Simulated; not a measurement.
Here is the system:

```
CELL_PARAMETERS angstrom
     -0.02356     1.75380     1.78307
      1.75380    -0.02356     1.78307
      1.73024     1.73024     0.00000
ATOMIC_POSITIONS crystal
  C  0.99953 0.99953 0.00047
  C  0.25047 0.25047 0.24953
```

Method: r2SCAN, rigid bands (plane waves, PAW, scalar-relativistic). Condition of this run: uniaxial stress along [110] of 33 GPa (compression positive) (the target of the relaxation). Cell: cell and atoms relaxed with PBEsol, then loaded as said.

What conductivity effective mass do dilute holes have at 300 K?

0.39 (x), 0.39 (y), 0.31 (z) mₑ. The equal x and y values don't mean that the xy plane is isotropic: the hole conductivity has a large xy term, and holes are far lighter along the stress axis than at right angles to it in that plane.

Predict the electron conductivity mass (n e² τ/σ) at 300 K, by direction if it differs.

0.47 (x), 0.47 (y), 0.28 (z) mₑ.

And the band gap?

4.12 eV at this level; semilocal functionals usually fall short of the measured gap.

Rigid bands, one relaxation time for all states, no polarons. Spin-orbit coupling is left out. Geometry: cell and atoms relaxed with PBEsol.
